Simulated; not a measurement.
A user runs the unnamed code on a (100) slab of La2O3 (cut from a parent of space group no. 164; 15 atoms in the cell) and asks whether the run is sound. The aim is a self-consistent single point with DFT, PBE, plane waves, PAW files.

Cell that was meant: a = 3.8349 Å, b = 5.9628 Å, c = 23.0778 Å, α = 90.00°, β = 90.00°, γ = 90.00°.

Part of the input:

Unnamed-code input:
```yaml
scf:
  occupations:
    method: fermi_dirac
    width: 1.36 eV
output:
  forces: true
  eigenvalues: true
```

Output (repeated stretches shortened):

```
WARN dft: RAYON_NUM_THREADS=1 ignored (pool sized by the plan → 1); use --threads N
   [... lines left out ...]
Bands: 187, of which v1, the nominal top of the filled ones, is band 60 counted from 1 (59 counted from 0)
Symmetry: 2 space group operations
Space group: Pm (ITA 6), of the structure as read, at distance tolerance 8.1e-5 Å
k-points: 6 of 15 (time reversal used)
Initial density: superposition of atomic densities (neutral atoms: chi_scale 0, normalization atom)
Initial wavefunctions: pseudopotential atomic-orbital guess
Eigensolver: davidson
Functional: x = pbe(κ = 0.804, μ = 0.2195149727645171), c = pbe(β = 0.06672455060314922)
SCF iter   1: F=—  HF=-42662.963762 eV  |F-HF|=—  |Δ(HF+E_count)|=         —  Δρ=9.29e-2  dr2=6.52e1  ethr=3.10e-3  ⟨swp⟩=7.3  Hψ=5299  notcnv=0
all-band conjugate gradients solve this SCF's bands
preconditioner: auto → LDOS
SCF iter   2: F=—  HF=-42667.267635 eV  |F-HF|=—  |Δ(HF+E_count)|=    4.30e0  Δρ=1.28e-1  dr2=2.42e2  ethr=3.10e-3  ⟨swp⟩=6.0  Hψ=4075  notcnv=0  recentre
   [... lines left out ...]
SCF iter   9: F=—  HF=-42648.655343 eV  |F-HF|=—  |Δ(HF+E_count)|=   5.71e-6  Δρ=1.45e-5  dr2=2.31e-6  ethr=3.89e-8  ⟨swp⟩=2.5  Hψ=2261  notcnv=0
SCF iter  10: F=—  HF=-42648.655343 eV  |F-HF|=—  |Δ(HF+E_count)|=   1.33e-7  Δρ=4.29e-6  dr2=2.70e-7  ethr=1.92e-9  ⟨swp⟩=3.2  Hψ=2413  notcnv=0
SCF iter  11: F=-42648.655343 eV  HF=-42648.655343 eV  |F-HF|=1.92e-8  |Δ(HF+E_count)|=   5.45e-7  Δρ=1.87e-6  dr2=3.22e-8  ethr=8.33e-11  ⟨swp⟩=15.7  Hψ=5735  notcnv=0
SCF 1 converged in 11 iterations: F = -42648.655343 eV  dr2 = 3.22e-8
Free energy (F): -42648.655343 eV
Internal energy: -42604.506545 eV  (E = F + TS)
E sigma→0 (E₀):  -42626.580944 eV
Entropy (-TS):   -44.148798 eV (-2943.253 meV/atom)
Fermi energy:    2.372086 eV
--- Forces (eV/Å), atoms counted from 1 ---
  atom   1  La     0.00000000     0.81274041    -0.23002025
  atom   2  La     0.00000000    -0.37771734    -1.38101030
  atom   3  La     0.00000000     1.14131626     0.23787660
  atom   4  La     0.00000000    -1.15586486    -0.16151388
  atom   5  La     0.00000000     1.12894506     2.31958989
  atom   6  La     0.00000000    -1.06179356     0.99788885
  atom   7  O      0.00000000    -0.26659167    -0.16145979
   [... lines left out ...]
  atom  15  O      0.00000000    -0.57976260    -0.81132632
--- Stress (GPa, compression-positive) ---
        9.834397       0.000000       0.000000
        0.000000       7.174326       0.143616
        0.000000       0.143616       6.148354
  P = ⅓ Tr σ = 7.7190 GPa (77.190 kbar)
  The stress holds the Pulay correction. Without it, at fixed plane waves, as pw.x and ABINIT print it: P = 7.6024 GPa
```

Problem. Can these results be used? Check the input.

Solution. The run is not sound. The fault is a smearing width that is far too large. A width of many tenths of an electronvolt moves electrons far across the Fermi level or the gap, and the free energy and its derivatives carry a large smearing term. To fix it, use a width small against the gap or band features. The run converged in 11 iterations without an error; against the sound input the free energy drops by 1.19 eV/atom and the largest force goes from 2.650 to 2.580 eV/Å.

The sound input it was made from differs as follows (other fixes are possible):
```diff
-    width: 1.36 eV
+    width: 0.136 eV
```

With that input, the run converged in 25 iterations: free energy E − TS (on the zero of these files) -42630.8502 eV; Fermi level (on the code's own zero) 3.02 eV; pressure averaged over the cell with its vacuum 1.89 GPa; largest force (vector length) 2.650 eV/Å (DFT, PBE, plane waves, PAW files).

On the sound input: the starting cell comes from a database of computed structures (which also holds hypothetical and non-ambient phases and stackings), without a prior relaxation at this level. The slab is cut from that crystal, and its faces are unrelaxed. Its lattice was rescaled in the plane by a random factor within 2.5 % of one. Spin polarisation is off, though cut faces can carry moments; the slab shows no gap. The two faces of this cut differ, and no dipole correction was used. Forces in this geometry exceed 1 eV/Å. Without a gap this mesh is coarse (it stands for a supercell whose shortest in-plane vector is 18 Å).
